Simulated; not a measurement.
This concerns the energy of configuration A over configuration B. The value is E(A) − E(B).

Cell A: a cell of 40 sites of AlSi11H3O25 (P1) with composition AlSi11HO24, with 7 sites empty, 0 held by another element and 4 atoms off the sites; the host is a structure built by hand that this text hasn't matched to a measured one; spin state with PBE: run without spin, k-point mesh 3×3×3.
```
CELL_PARAMETERS angstrom
      9.37994    -0.02836    -0.04784
     -0.72095     9.33284    -0.04802
     -0.73798    -0.79327     9.24607
ATOMIC_POSITIONS crystal
  Al 0.33528 0.09617 0.87360
  Si 0.66598 0.89526 0.12078
  Si 0.88406 0.33536 0.11122
  Si 0.11972 0.66973 0.89855
  Si 0.10518 0.87313 0.33367
  Si 0.89246 0.11321 0.66694
  Si 0.11726 0.89517 0.66316
  Si 0.88312 0.10441 0.33404
  Si 0.88887 0.66635 0.11789
  Si 0.09889 0.34115 0.87946
  Si 0.67023 0.12397 0.89489
  Si 0.32882 0.87243 0.11075
  O  0.24428 0.01692 0.71672
  O  0.74495 0.00014 0.25852
  O  0.75614 0.25752 0.99868
  O  0.25536 0.72346 0.01649
  O  0.99780 0.74215 0.25061
  O  0.00611 0.24250 0.75061
  O  0.68067 0.97436 0.97281
  O  0.30078 0.00998 0.02425
  O  0.96591 0.67370 0.96749
  O  0.03570 0.33301 0.03471
  O  0.96059 0.95997 0.67267
  O  0.03034 0.02436 0.32420
  O  0.25766 0.88618 0.26436
  O  0.74493 0.10607 0.74380
  O  0.26366 0.27759 0.89966
  O  0.74116 0.74469 0.10388
  O  0.90134 0.25354 0.25686
  O  0.11766 0.75778 0.75828
  O  0.49948 0.85509 0.14683
  O  0.50889 0.16250 0.86234
  O  0.13858 0.50263 0.84024
  O  0.85001 0.50031 0.15014
  O  0.85784 0.15039 0.50140
  O  0.13345 0.83303 0.49813
  H  0.34329 0.35222 0.90676
```

Cell B: a supercell of 40 sites of AlSi11H3O25 (P1) with one empty O site amid 2 H; two empty H sites amid 1 O; the closest two of these centres are 1.0 Å apart, the farthest 1.6 Å; the host is a structure built by hand that this text hasn't matched to a measured one; spin state with PBE: run without spin, k-point mesh 3×3×3.
```
CELL_PARAMETERS angstrom
      9.37994    -0.02836    -0.04784
     -0.72095     9.33284    -0.04802
     -0.73798    -0.79327     9.24607
ATOMIC_POSITIONS crystal
  Al 0.32496 0.09921 0.88103
  Si 0.65904 0.89028 0.12016
  Si 0.88792 0.33387 0.10774
  Si 0.11787 0.67029 0.89242
  Si 0.10016 0.87024 0.33009
  Si 0.89899 0.12422 0.66658
  Si 0.12785 0.89191 0.66736
  Si 0.88025 0.10339 0.32776
  Si 0.88862 0.66383 0.11794
  Si 0.10482 0.33953 0.87404
  Si 0.67926 0.11498 0.89288
  Si 0.33257 0.87679 0.11135
  O  0.27679 0.97654 0.73410
  O  0.73946 0.00568 0.24776
  O  0.75739 0.24722 0.99895
  O  0.25530 0.74579 0.99692
  O  0.99221 0.73355 0.25817
  O  0.98181 0.27315 0.74424
  O  0.65380 0.96678 0.96632
  O  0.33291 0.02977 0.04568
  O  0.96980 0.67646 0.97216
  O  0.03608 0.33102 0.03039
  O  0.99226 0.98937 0.69005
  O  0.02368 0.01928 0.31042
  O  0.25090 0.87924 0.25848
  O  0.74820 0.09341 0.74120
  O  0.24772 0.25832 0.87386
  O  0.74367 0.74692 0.10046
  O  0.90128 0.25565 0.25651
  O  0.09244 0.74560 0.74404
  O  0.49790 0.84079 0.15541
  O  0.51290 0.17019 0.85276
  O  0.14685 0.50555 0.84783
  O  0.84315 0.49632 0.14104
  O  0.85514 0.13980 0.49678
  O  0.13323 0.84454 0.49734
  H  0.51280 0.27003 0.83024
```

Computed with an electronic-structure code (plane waves, PAW), its PAW set soft_1, cutoff 420 eV, 500 eV for r2SCAN. The structures are at rest with PBE+D3(BJ), within the held lattices; other levels are single points on them. HSE06 runs on coarser k-point meshes, mended by the PBE difference between the two meshes. Neutral cells; Fermi-Dirac smearing of at most 0.05 eV in the solids, energies taken to zero width. The lattices are those relaxed with PBE+D3(BJ), so at other levels the solids can be strained, which adds to the spread. Larger cells are relaxed from a start prepared with the learned potential CHGNet, on a coarser mesh till forces fall under 0.03 eV/Å, which some starts already meet. A dispersion term (D3(BJ), or D4 for r2SCAN) was computed beside these levels and is taken off wherever the name lacks it. Space groups of crystals are read within 0.01 Å. No zero-point or thermal terms. Cells are local rest points, mostly with their start's symmetry. No correction for cell size.

Q: What is the computed value (r2SCAN)?

A: -0.04 eV for A less B, too close to call.

Q: What do the other levels give, and how wide is the spread?

A: 
```tsv
Level	value (eV)	less r2SCAN
PBE	-0.05	-0.01
PBE+D3(BJ)	-0.05	-0.01
r2SCAN+D4	-0.04	0.00
HSE06	-0.04	0.00
```

The levels shown span only 0.01 eV, too little to tell them apart.

The program is an electronic-structure code.
